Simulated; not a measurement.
Energy of TiB2 (space group No. 180) less that of AlB2-type TiB2, by level of theory

The No. 180 cell is a hypothetical one, with TiB2 put in the CrSi2 structure type. No measured value is used here.

Put these levels in order of the energy of TiB2 (space group No. 180) less that of AlB2-type TiB2 that they give for TiB2, smallest first: PBE, PBE-D3(BJ), PBEsol.

PBE (1544 meV/atom), PBEsol (1564 meV/atom), PBE-D3(BJ) (1612 meV/atom)

Each level is taken at its own relaxed cell. The program's density-functional and Hartree–Fock values are scalar-relativistic unless marked +SOC, with PAW data made under PBE.
